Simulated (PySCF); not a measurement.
PySCF 2.14.0, CCSD (frozen core)/def2-svp: Ca(SH)(k2OAc) (CC1[O][Ca]([SH])<-[O]=1), 10 atoms. The geometry is a generated start, not checked to be a minimum at this level.

| Quantity | Result |
|---|---|
| task | ccsd |
| basis | def2-svp |
| two-electron scheme | exact four-centre integrals |
| frozen core | true |
| mf.init_guess | minao (default) |
| mf.DIIS | CDIIS (default) |
| mf.diis_space | 8 (default) |
| mf.conv_tol | 1e-09 (default) |
| basis functions (reference run) | 118 |

On 4 threads, 1 BLAS thread. Build: conda-forge: OpenMP (GNU), OpenBLAS with its own threads, libcint, Libxc. Each setting ran once; only counts and results are compared.

Values of mol.max_memory tried: 8000 MB, 4000 MB, 2000 MB, 1000 MB, 500 MB, 300 MB, 200 MB.

Task: How low can the memory setting go, and what changes on the way?

Result: It runs down to 200 MB, the lowest tried, with the same result. At 8000 MB: SCF integrals in memory, transformation in memory. From 1000 MB down: SCF integrals in memory, transformation through a file. From 300 MB down: direct SCF, transformation through a file.

```tsv
mol.max_memory	path	peak memory
8000 MB	SCF integrals in memory, transformation in memory	0.94 GiB
4000 MB	SCF integrals in memory, transformation in memory	0.94 GiB
2000 MB	SCF integrals in memory, transformation in memory	0.93 GiB
1000 MB	SCF integrals in memory, transformation through a file	1.2 GiB
500 MB	SCF integrals in memory, transformation through a file	1.2 GiB
300 MB	direct SCF, transformation through a file	1.0 GiB
200 MB	direct SCF, transformation through a file	1.0 GiB
```

Peak memory is the kernel's count for the largest process, libraries included and scratch files not. The peak passes the setting at 1000 MB, 500 MB, 300 MB, 200 MB: it is no hard cap.
